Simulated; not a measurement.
# Interlayer binding energy of brucite Mg(OH)2 (model structure) at several levels of theory

No measured value is used here.

Put these levels in order of the interlayer binding energy that they give for brucite Mg(OH)2 (model structure), smallest first: LDA, PBE, rVV10.

PBE (9.8 meV/Å²), rVV10 (33.7 meV/Å²), LDA (42.4 meV/Å²)

Unless a cell is named, each level is at its own relaxed cell (LDA 7.39, PBE 8.52, rVV10 8.18 Å³/atom).

Each level is taken at its own relaxed cell. The program's density-functional and Hartree–Fock values are scalar-relativistic unless marked +SOC, with PAW data made under PBE.

A model structure was made by putting elements into a prototype or built by hand; here it ended with the formula and space group of a phase in our tables.
